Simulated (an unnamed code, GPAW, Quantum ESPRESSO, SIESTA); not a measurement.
**HfCo (P1, 2 atoms in the cell) computed with different codes at matched settings**

Self-consistent single point, at a second geometry (lattice scaled by 0.98). First geometry:

```yaml
crystal:
  lattice:
    - [3.16315, 0.00000, 0.00000]
    - [0.00000, 3.16315, 0.00000]
    - [0.00000, 0.00000, 3.16315]
  atoms:
    - { symbol: Hf, position: [0.01533, 0.99063, 0.01270] }
    - { symbol: Co, position: [0.48467, 0.50937, 0.48730], spin: 3.0 }
```
(The spins are starting values, not results.)

Shared settings, as the unnamed code writes them: kpoints.mp_grid.grid = 6 6 6; scf.occupations.method = gaussian; scf.occupations.width = 0.136 eV. Potentials and cutoffs stand in the table.

```json
[
 {"code": "unnamed code", "model": "LDA (PW92), PAW files made with PBE", "ΔF from the first geometry (meV/atom)": "-45.9", "pressure (GPa)": "-2.88", "largest force (eV/Å)": "0.543", "cutoff": "420 eV"},
 {"code": "GPAW", "model": "LDA (Perdew-Wang 92), GPAW PAW datasets LDA (gpaw-data 1.0.1)", "ΔF from the first geometry (meV/atom)": "-43.5", "pressure (GPa)": "-2.40", "largest force (eV/Å)": "0.555", "cutoff": "850 eV"},
 {"code": "SIESTA", "model": "LDA PW92, numerical atomic orbitals DZP, PseudoDojo LDA standard norm-conserving potentials (rewritten from UPF to PSML)", "ΔF from the first geometry (meV/atom)": "-79.8", "pressure (GPa)": "-8.18", "largest force (eV/Å)": "0.464", "cutoff": "grid 400 Ry"},
 {"code": "Quantum ESPRESSO", "model": "LDA (PZ), GBRV 1.5 ultrasoft (LDA) pseudopotentials", "ΔF from the first geometry (meV/atom)": "-46.6", "pressure (GPa)": "-3.26", "largest force (eV/Å)": "0.540", "cutoff": "50 Ry"}
]
```

On the unnamed code's run: spin-orbit coupling is off. The starting moments vanished: the run ended non-magnetic, which need not be the lowest state. The program warned that a starting moment was not kept.

The spread over the programs that give each value: ΔF from the first geometry within 36.3 meV/atom; pressure within 5.78 GPa; largest force within 0.091 eV/Å.

SIESTA uses small atom-centred bases, whose incompleteness enters pressures, forces and empty levels differently from a plane-wave cutoff. The unnamed code's pressure is given at a fixed set of plane waves, as the other plane-wave codes print theirs; with its correction for the finite basis it is -2.81 GPa. The same LDA comes in different parametrisations, which differ slightly. In the pressure, SIESTA (by 5.30) lies more than 1 GPa from the median of the plane-wave programs. In the force vectors, SIESTA (by 0.083) lies more than 0.08 eV/Å from the median of the plane-wave programs.

The shared mesh is coarse (it stands for a supercell whose shortest vector is 19 Å), so the values are not converged in it.

The starting cell comes from a database of computed structures (which also holds hypothetical and non-ambient phases and stackings), without a prior relaxation at this level. Its atoms were displaced at random from the sites of space group no. 221. For this run, on top of that: lattice scaled by 0.98.

Left out of this page: ABINIT (with a known weakness of the program); Elk (not drawn, or without a comparable value).

Keys are those of the unnamed code.
